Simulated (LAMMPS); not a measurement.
System: a symmetric tilt boundary about [11-2] in Ni (fcc), boundary plane (714) of one grain on (174) of the other.

Method: classical force field (static), pair style eam, the elements' _smf7.eam files (smf7), run in LAMMPS.

Starting crystal:

```cif
data_Ni4
_chemical_formula_sum 'Ni4'
_space_group_name_H-M_alt 'Fm-3m'
_space_group_IT_number 225
_space_group_name_Hall '-F 4 2 3'
_cell_length_a 3.52000
_cell_length_b 3.52000
_cell_length_c 3.52000
_cell_angle_alpha 90.000
_cell_angle_beta 90.000
_cell_angle_gamma 90.000
loop_
_atom_site_label
_atom_site_type_symbol
_atom_site_symmetry_multiplicity
_atom_site_Wyckoff_symbol
_atom_site_fract_x
_atom_site_fract_y
_atom_site_fract_z
_atom_site_occupancy
Ni1 Ni 4 a 0.00000 0.00000 0.00000 1
```

Estimate the boundary energy (lowest found), the largest excess energy of an atom, the excess volume, the disorientation (full cubic symmetry) for this model.

boundary energy (lowest found): 1.41 J/m²; largest excess energy of an atom: 0.36 eV; excess volume: 0.31 Å; disorientation (full cubic symmetry): 50.48 °.
